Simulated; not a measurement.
wurtzite GaN, (10-10) cell, strained to ZnO +2.0% (held in plane at the lattice of ZnO strained by +2 %): strain +3.94 and +2.97 % in plane, -1.96 % along the normal after relaxing.

```xyz
8
Lattice="3.3451 0.0000 0.0000 0.0000 5.3997 0.0000 0.0000 0.0000 5.4646" Properties=species:S:1:pos:R:3 pbc="T T T"
Ga     0.0000     0.0041     0.0060
N      0.0000     2.0261     0.0302
Ga     1.6725     2.7040     0.9048
N      1.6725     4.7260     0.8805
Ga     1.6725     0.0041     2.7383
N      1.6725     2.0261     2.7625
Ga     0.0000     2.7040     3.6370
N      0.0000     4.7260     3.6128
```

Values marked by level come from PBE (plane waves to 420 eV, PAW); r2SCAN (plane waves to 500 eV, PAW); PBE with spin-orbit coupling (plane waves to 420 eV, PAW); HSE06 (plane waves to 420 eV, PAW); HSE06 with spin-orbit coupling (plane waves to 420 eV, PAW). Geometries and values that name no level are of the first. Values not marked SOC have no spin–orbit coupling; PBE gaps are too small against experiment. Its k-point mesh 9×6×6, Fermi–Dirac width 0.01 eV. HSE06 ran on meshes of its own (6×4×4, 5×3×3); its edges and gaps are taken over the mesh and over extra points off it, mostly where PBE has its edges.

All levels ran on one geometry.

| level | mesh | gap (eV) | valence edge over the mean potential (eV) | conduction edge (eV) |
|---|---|---|---|---|
| PBE | 9×6×6 | 1.15 | 3.85 | 5.00 |
| r2SCAN | 9×6×6 | 1.54 | 3.58 | 5.12 |
| HSE06 | 6×4×4 | 2.33 | 3.05 | 5.39 |
| PBE+SOC | 9×6×6 | 1.15 | 3.85 | 5.00 |
| HSE06+SOC | 5×3×3 | 2.34 | 3.05 | 5.39 |
